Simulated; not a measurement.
## NH3 on the (100) surface of silicon (2x1 dimers with OH on every atom; a constructed slab, bottom: dihydride, held), one in a cell of 60 Å², started at the site 'hollow H-H-O-O over Si at depth 4.9 Å'

All values below come from r2SCAN, at the PBE geometry (plane waves to 500 eV, PAW).

Slab: 52 atoms, 12.6 Å thick at the start with caps and adatoms under the adsorbate (thin: gaps and levels are the slab's own); k 3x3x1, smearing 0.01 eV, dipole-corrected; single point; on the structure that PBE left under its start's symmetry; no spin, no spin-orbit, no U, no dispersion correction. At the end no host atom lies within bonding distance. In PBE this state lies 0.04 eV over the lowest of the starts that converged ('top H #2').

| Item | Result |
|---|---|
| adsorption energy against NH3(g) at the same level | -0.61 eV |
| change of the step from the bottom to the top vacuum level, against the clean slab | -0.62 eV |
| height of the binding atom over the mean of the host atoms within 0.3 Å of the top one | 1.146 Å |
| nearest host atoms of the binding atom | H at 2.02 Å, H at 2.02 Å, O at 2.98 Å |
| caution | the clean host was not checked against rearrangement in a larger or rattled cell |
| note | in the relaxation the adsorbate left its starting site by 0.6 Å |
| cost | around 4 core-minutes (rough) |

A negative adsorption energy means that the adsorbate is more stable on the surface than in its reference.
